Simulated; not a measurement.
## (AlN)1/(GaN)13 wurtzite (0001) superlattice on AlN

A (0001) superlattice of 1 layers of AlN and 13 of GaN (both in the wurtzite type), in-plane lattice that of AlN; the cell holds Al1N14Ga13.

The numbers are results of PBE (plane waves to 420 eV, PAW), not measurements. No spin–orbit coupling; PBE gaps are too small against experiment. Its k-point mesh 9×9×1, Fermi–Dirac width 0.01 eV.

The period is 37.03 Å. The in-plane lattice vector is 3.130 Å, the strain of bulk GaN held on this lattice, in plane and along the normal is -2.73 %, then +1.25 % and the PBE gap of the superlattice over the mesh and listed points off it comes out as 1.85 eV.

```yaml
crystal:
  lattice:
    - [3.13020, 0.00000, 0.00000]
    - [-1.56510, 2.71083, 0.00000]
    - [0.00000, 0.00000, 37.03448]
  atoms:
    - { symbol: Al, position: [0.33333, 0.66667, 0.99915] }
    - { symbol: N, position: [0.33333, 0.66667, 0.05043] }
    - { symbol: Ga, position: [0.66667, 0.33333, 0.06935] }
    - { symbol: N, position: [0.66667, 0.33333, 0.12237] }
    - { symbol: Ga, position: [0.33333, 0.66667, 0.14097] }
    - { symbol: N, position: [0.33333, 0.66667, 0.19404] }
    - { symbol: Ga, position: [0.66667, 0.33333, 0.21265] }
    - { symbol: N, position: [0.66667, 0.33333, 0.26572] }
    - { symbol: Ga, position: [0.33333, 0.66667, 0.28433] }
    - { symbol: N, position: [0.33333, 0.66667, 0.33740] }
    - { symbol: Ga, position: [0.66667, 0.33333, 0.35602] }
    - { symbol: N, position: [0.66667, 0.33333, 0.40908] }
    - { symbol: Ga, position: [0.33333, 0.66667, 0.42770] }
    - { symbol: N, position: [0.33333, 0.66667, 0.48076] }
    - { symbol: Ga, position: [0.66667, 0.33333, 0.49938] }
    - { symbol: N, position: [0.66667, 0.33333, 0.55244] }
    - { symbol: Ga, position: [0.33333, 0.66667, 0.57106] }
    - { symbol: N, position: [0.33333, 0.66667, 0.62412] }
    - { symbol: Ga, position: [0.66667, 0.33333, 0.64274] }
    - { symbol: N, position: [0.66667, 0.33333, 0.69581] }
    - { symbol: Ga, position: [0.33333, 0.66667, 0.71442] }
    - { symbol: N, position: [0.33333, 0.66667, 0.76749] }
    - { symbol: Ga, position: [0.66667, 0.33333, 0.78610] }
    - { symbol: N, position: [0.66667, 0.33333, 0.83917] }
    - { symbol: Ga, position: [0.33333, 0.66667, 0.85777] }
    - { symbol: N, position: [0.33333, 0.66667, 0.91084] }
    - { symbol: Ga, position: [0.66667, 0.33333, 0.92953] }
    - { symbol: N, position: [0.66667, 0.33333, 0.98279] }
```
